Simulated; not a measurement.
SrO under load (space group I4/mmm), r2SCAN, rigid bands run with an electronic-structure code. Condition of this run: biaxial stress in (001) of -1.8 GPa (compression positive) (the target of the relaxation). Band gap 3.73 eV, N_c = 1.37e19 cm⁻³ and N_v = 1.23e20 cm⁻³ at 300 K, conductivity masses along x (a = (0.00, 2.58, 2.55) Å; b = (2.58, 0.00, 2.55) Å; c = (2.58, 2.58, 0.00) Å) of 0.433 mₑ (electrons) and 2.90 mₑ (holes). Take k_BT = 0.02585 eV.

Q: A film of it is 5 nm thick, with its normal along the direction named. Estimate the confinement energies in an infinite well.

A: ħ²π²/(2m t²) = 0.376 eV·nm²/(m/mₑ × t²) gives 34.7 meV for electrons and 5.19 meV for holes, so the gap would widen to about 3.77 eV. Finite barriers and nonparabolic bands lower this, and with several valleys or bands the heaviest mass along the normal sets the lowest level, not this average.

Q: Find the intrinsic carrier density and the intrinsic Fermi level.

A: n_i = √(N_c N_v) exp(−E_g/2k_BT) = 4.10e19 × exp(−72.14) = 1.9e-12 cm⁻³. The level lies (k_BT/2) ln(N_v/N_c) = 28 meV from mid-gap (positive towards the conduction band). Each 0.1 eV added to the gap lowers n_i by a factor of 6.9.

Q: What thermal injection velocity √(2k_BT/πm) limits a ballistic channel along the direction named?

A: 8.18e6 cm/s for electrons and 3.16e6 cm/s for holes, a ratio of √(m_h/m_e) = 2.59, for dilute carriers.

Rigid bands with the computed gap; masses take one relaxation time for all states. Spin-orbit coupling is left out; where it splits the top of the valence band, N_v and the p-type Seebeck coefficient come out somewhat high without it. Geometry: cell and atoms relaxed with PBEsol.
